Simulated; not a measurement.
A structure of TiAl3 (0 0 1) on monoclinic HfO2 (0 0 1) (film strained to the substrate, faces as cut) off equilibrium:

```yaml
crystal:
  lattice:
    - [5.21201, 0.00000, 0.02467]
    - [0.00000, 5.16153, -0.04169]
    - [2.31645, 0.61335, 30.08740]
  atoms:
    - { symbol: Hf, position: [0.42566, 0.07252, 0.07309] }
    - { symbol: Hf, position: [0.91975, 0.64607, 0.08087] }
    - { symbol: O, position: [0.14673, 0.32766, 0.09433] }
    - { symbol: O, position: [0.68185, 0.38313, 0.05321] }
    - { symbol: O, position: [0.68978, 0.94577, 0.11681] }
    - { symbol: O, position: [0.19386, 0.86401, 0.12676] }
    - { symbol: O, position: [0.22429, 0.80514, 0.04163] }
    - { symbol: O, position: [0.73695, 0.90586, 0.03004] }
    - { symbol: Hf, position: [0.34802, 0.24353, 0.24426] }
    - { symbol: Hf, position: [0.46431, 0.72340, 0.17193] }
    - { symbol: Hf, position: [0.84156, 0.80740, 0.25903] }
    - { symbol: Hf, position: [0.96880, 0.16880, 0.15666] }
    - { symbol: O, position: [0.06016, 0.48077, 0.27082] }
    - { symbol: O, position: [0.74640, 0.48624, 0.14320] }
    - { symbol: O, position: [0.57988, 0.56902, 0.23247] }
    - { symbol: O, position: [0.23365, 0.39886, 0.18289] }
    - { symbol: O, position: [0.61308, 0.11119, 0.29010] }
    - { symbol: O, position: [0.11811, 0.02069, 0.30029] }
    - { symbol: O, position: [0.15115, 0.93933, 0.21335] }
    - { symbol: O, position: [0.66670, 0.03014, 0.20307] }
    - { symbol: Hf, position: [0.24832, 0.41148, 0.42237] }
    - { symbol: Hf, position: [0.37574, 0.88386, 0.34657] }
    - { symbol: Hf, position: [0.74642, 0.98702, 0.43037] }
    - { symbol: Hf, position: [0.88470, 0.32800, 0.33139] }
    - { symbol: O, position: [0.98565, 0.67530, 0.44983] }
    - { symbol: O, position: [0.66491, 0.65282, 0.32040] }
    - { symbol: O, position: [0.49002, 0.72885, 0.40912] }
    - { symbol: O, position: [0.13868, 0.56830, 0.35982] }
    - { symbol: O, position: [0.51391, 0.25481, 0.46187] }
    - { symbol: O, position: [0.01384, 0.15186, 0.47363] }
    - { symbol: O, position: [0.05404, 0.10958, 0.38658] }
    - { symbol: O, position: [0.56818, 0.19200, 0.37658] }
    - { symbol: Ti, position: [0.61097, 0.03397, 0.75177] }
    - { symbol: Ti, position: [0.11216, 0.53450, 0.75180] }
    - { symbol: Al, position: [0.61183, 0.53397, 0.75180] }
    - { symbol: Al, position: [0.11102, 0.03448, 0.75181] }
    - { symbol: Al, position: [0.04574, 0.82584, 0.50443] }
    - { symbol: Al, position: [0.45780, 0.27938, 0.52629] }
    - { symbol: Al, position: [0.51295, 0.77680, 0.53443] }
    - { symbol: Al, position: [0.95273, 0.32162, 0.53288] }
    - { symbol: Ti, position: [0.67926, 0.52965, 0.60506] }
    - { symbol: Ti, position: [0.19289, 0.05002, 0.60206] }
    - { symbol: Al, position: [0.69491, 0.03203, 0.60311] }
    - { symbol: Al, position: [0.18025, 0.55172, 0.60268] }
    - { symbol: Al, position: [0.39766, 0.78973, 0.67730] }
    - { symbol: Al, position: [0.89912, 0.28537, 0.67751] }
    - { symbol: Al, position: [0.89890, 0.78637, 0.67726] }
    - { symbol: Al, position: [0.39713, 0.28861, 0.67724] }
    - { symbol: Al, position: [0.82736, 0.78173, 0.82606] }
    - { symbol: Al, position: [0.32549, 0.27956, 0.82626] }
    - { symbol: Al, position: [0.32545, 0.78120, 0.82640] }
    - { symbol: Al, position: [0.82642, 0.28055, 0.82632] }
    - { symbol: Ti, position: [0.53747, 0.53687, 0.89846] }
    - { symbol: Ti, position: [0.04588, 0.01902, 0.90149] }
    - { symbol: Al, position: [0.54900, 0.03481, 0.90076] }
    - { symbol: Al, position: [0.03669, 0.51792, 0.90049] }
    - { symbol: Al, position: [0.23794, 0.79021, 0.97712] }
    - { symbol: Al, position: [0.79923, 0.23059, 0.99897] }
    - { symbol: Al, position: [0.73989, 0.73724, 0.97061] }
    - { symbol: Al, position: [0.29636, 0.29310, 0.96916] }
```

All values below come from PBE (plane waves to 420 eV, PAW). Scalar-relativistic, without spin–orbit coupling; the runs are not spin-polarised. Its k-point mesh 5×5×1, Fermi–Dirac width 0.05 eV.

What forces act on the atoms (eV/Å, in the order given), and what is the pressure?


| atom | Fx | Fy | Fz |
|---|---|---|---|
| Hf1 | -0.143 | 0.338 | -0.113 |
| Hf2 | -0.220 | -0.029 | 0.067 |
| O3 | -0.024 | 0.055 | -0.013 |
| O4 | 0.110 | 0.042 | -0.264 |
| O5 | 0.003 | -0.114 | -0.007 |
| O6 | 0.095 | -0.096 | 0.029 |
| O7 | -0.099 | -0.375 | -0.884 |
| O8 | 0.113 | -0.485 | -1.052 |
| Hf9 | -0.031 | -0.208 | 0.259 |
| Hf10 | 0.060 | 0.245 | -0.285 |
| Hf11 | -0.059 | 0.241 | -0.175 |
| Hf12 | 0.028 | -0.164 | 0.000 |
| O13 | -0.024 | 0.099 | -0.059 |
| O14 | -0.019 | -0.039 | 0.021 |
| O15 | -0.038 | -0.071 | 0.036 |
| O16 | 0.060 | 0.093 | 0.045 |
| O17 | -0.073 | 0.013 | -0.010 |
| O18 | -0.044 | 0.030 | -0.137 |
| O19 | -0.065 | 0.008 | -0.037 |
| O20 | -0.041 | 0.002 | 0.129 |
| Hf21 | -0.244 | 0.038 | -0.078 |
| Hf22 | 0.034 | 0.163 | 0.020 |
| Hf23 | -0.138 | -0.365 | 0.103 |
| Hf24 | 0.038 | -0.227 | 0.275 |
| O25 | 0.036 | -0.039 | 0.284 |
| O26 | 0.075 | -0.083 | -0.056 |
| O27 | -0.028 | -0.060 | 0.006 |
| O28 | -0.008 | 0.018 | 0.000 |
| O29 | -0.144 | 0.380 | 0.870 |
| O30 | 0.105 | 0.510 | 1.028 |
| O31 | 0.018 | 0.111 | 0.009 |
| O32 | 0.113 | 0.084 | -0.044 |
| Ti33 | 0.005 | 0.004 | 0.008 |
| Ti34 | 0.020 | -0.010 | -0.004 |
| Al35 | 0.000 | 0.003 | -0.002 |
| Al36 | 0.030 | -0.002 | -0.002 |
| Al37 | 0.154 | -0.005 | -0.029 |
| Al38 | -0.211 | -0.200 | -0.514 |
| Al39 | 0.055 | 0.186 | -0.168 |
| Al40 | 0.431 | -0.379 | -0.359 |
| Ti41 | -0.085 | -0.082 | -0.205 |
| Ti42 | -0.076 | 0.026 | 0.028 |
| Al43 | -0.109 | -0.053 | -0.015 |
| Al44 | 0.143 | -0.115 | 0.015 |
| Al45 | 0.033 | -0.051 | 0.049 |
| Al46 | -0.070 | 0.063 | 0.002 |
| Al47 | -0.008 | -0.031 | 0.068 |
| Al48 | 0.067 | -0.003 | 0.044 |
| Al49 | -0.067 | -0.046 | -0.002 |
| Al50 | 0.026 | 0.065 | -0.056 |
| Al51 | 0.052 | -0.032 | -0.053 |
| Al52 | -0.007 | 0.030 | -0.059 |
| Ti53 | -0.132 | 0.075 | 0.218 |
| Ti54 | -0.074 | -0.051 | -0.023 |
| Al55 | -0.110 | 0.045 | 0.044 |
| Al56 | 0.104 | 0.076 | -0.042 |
| Al57 | -0.184 | 0.231 | 0.534 |
| Al58 | 0.123 | 0.056 | 0.019 |
| Al59 | 0.413 | 0.333 | 0.366 |
| Al60 | 0.034 | -0.250 | 0.172 |

Pressure: 4.21 GPa.
